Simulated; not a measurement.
## Mg2FeH6, response to strain

The reference is Mg2FeH6 (space group Fm-3m, No. 225; a = 6.3440 Å; non-magnetic). Axes: x, y, z lie along the cube axes.

Strains are applied to the cell and any free atomic positions relax; under biaxial strain the out-of-plane vector relaxes too.

All numbers come from an electronic-structure code, PBEsol, PAW, cutoff 420 eV, no spin-orbit coupling.

Notes on the quantities. energy relative to the base: free energy F.

| variant | gap character | band gap | space group | energy relative to the base | largest internal atomic displacement |
|---|---|---|---|---|---|
| base | direct at X | 1.80 eV | Fm-3m (No. 225) | 0 meV/atom | – |
| biaxial strain +4.61 %, plane normal [110] | indirect, W → X | 1.67 eV | Immm (No. 71) | +16 meV/atom | – |
| isotropic strain −5.39 % | direct at X | 1.92 eV | Fm-3m (No. 225) | +57 meV/atom | 0.059 Å |
| isotropic strain +0.31 % | direct at X | 1.79 eV | Fm-3m (No. 225) | +0.2 meV/atom | 0.003 Å |
| uniaxial strain ε_xx = +1.02 % | direct at X | ? | I4/mmm (No. 139) | ? | 0.014 Å |

**Question.** Fill in the withheld entries from the trend.

**Answer.** 
- uniaxial strain ε_xx = +1.02 %, band gap: 1.77 eV
- uniaxial strain ε_xx = +1.02 %, energy relative to the base: +0.4 meV/atom

A biaxial case was relaxed in a doubled cell and then solved in the primitive one. Whether these cells are dynamically stable was not tested. Starting moments died away, wholly or in part, for the base; another magnetic solution may exist. All final runs are without spin polarisation. k-point labels follow each cell's own Brillouin zone.
